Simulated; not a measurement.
```yaml
crystal:
  lattice:
    - [2.11526, 1.22125, 9.52859]
    - [-2.11526, 1.22125, 9.52859]
    - [0.00000, -2.44250, 9.52859]
  atoms:
    - { symbol: Bi, position: [0.59666, 0.59666, 0.59666] }
    - { symbol: Bi, position: [0.40825, 0.40825, 0.40825] }
    - { symbol: Te, position: [0.00501, 0.00501, 0.00501] }
    - { symbol: Te, position: [0.20201, 0.20201, 0.20201] }
    - { symbol: S, position: [0.78808, 0.78808, 0.78808] }
```

The cell is a database entry relaxed within its symmetry; it need not be the phase found at ambient conditions. Spin-orbit coupling is not included.

**Question.** Give the diagonal Born effective charges atom by atom and the electronic dielectric tensor from linear response, DFT at the LDA level.

**Answer.** 
```tsv
atom	Z*xx	Z*yy	Z*zz
Bi1	5.99	5.99	3.70
Bi2	8.77	8.77	4.23
Te3	-5.31	-5.31	-5.16
Te4	-2.68	-2.68	0.16
S5	-6.77	-6.77	-2.92
```

ε∞ diagonal: 36, 36, 28. The program warned that the k mesh (7×7×7) resolves the field response only roughly, so the permittivities are not converged, and the Born charges, which rest on the same response, are approximate too. Away from Γ the polar cell without biaxial strain shows no imaginary mode on a 2×2×2 mesh.
